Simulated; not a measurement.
**(AlSb)2/(InP)6 zinc blende (001) superlattice on AlSb**

A (001) superlattice of 2 double layers of AlSb and 6 of InP (both in the zinc blende type), in-plane lattice that of AlSb; the cell holds Al2Sb2In6P6; its two interfaces are unlike, and offsets are their mean.

These are PBE (plane waves to 420 eV, PAW) values and carry that method's errors. Spin–orbit coupling is left out; with elements this heavy it can move edges by tenths of an eV. Its k-point mesh 6×6×1, Fermi–Dirac width 0.01 eV.

period: 23.18 Å
in-plane lattice vector: 4.404 Å
strain of bulk InP held on this lattice, in plane and along the normal: +4.51 %, then -4.90 %
PBE gap of the superlattice over the mesh and listed points off it: 0.18 eV

```xyz
16
Lattice="4.4035 0.0000 0.0000 0.0000 4.4035 0.0000 0.0000 0.0000 23.1819" Properties=species:S:1:pos:R:3 pbc="T T T"
Al     0.0000     0.0000    -0.2258
Sb     2.2018     0.0000     1.3142
Al     2.2018     2.2018     2.8633
Sb     0.0000     2.2018     4.3953
In     0.0000     0.0000     6.1612
P      2.2018     0.0000     7.5849
In     2.2018     2.2018     9.0075
P      0.0000     2.2018    10.4213
In     0.0000     0.0000    11.8383
P      2.2018     0.0000    13.2543
In     2.2018     2.2018    14.6700
P      0.0000     2.2018    16.0868
In     0.0000     0.0000    17.5014
P      2.2018     0.0000    18.9188
In     2.2018     2.2018    20.3331
P      0.0000     2.2018    21.7732
```
